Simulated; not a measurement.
Where the default PAW files enter, the runs use the earlier of the program's two default sets.

By PBEsol, the system below comes out a metal.

The ballistic (Sharvin) conductance counts the channels at the Fermi level: G/A = (e²/h) × channels of both spins per area.

Consider the following.

```
Co
1.0
    4.27914     0.00000     0.00000
    0.00000     8.08823     0.00000
    2.13957     0.00000     1.23528
Co
4
Direct
  0.00000   0.00000   0.00000
  0.00000   0.50000   0.00000
  0.66667   0.25000   0.00000
  0.33333   0.75000   0.00000
```

Space group of this cell: P6_3/mmc. The cell is taken as given; by PBEsol its mean pressure is -6.3 GPa.

Signs of the converged moments (0: under 0.4 μB), in the order of the atoms: + + + +.

The current flows along the normal of the first two printed cell vectors, the (110) plane of the conventional cell. No spin-orbit coupling; the value is a mean over 0.1 eV about the Fermi level. The run is spin-polarised; the ferromagnetic order is imposed and was not compared with others.

**Question.** Give the ballistic conductance per area that PBEsol run with an electronic-structure code yields.

**Answer.** 1.1 × 10¹⁵ S/m² for both spins, 0.50 from spin up and 0.64 from spin down (polarisation -12 %).
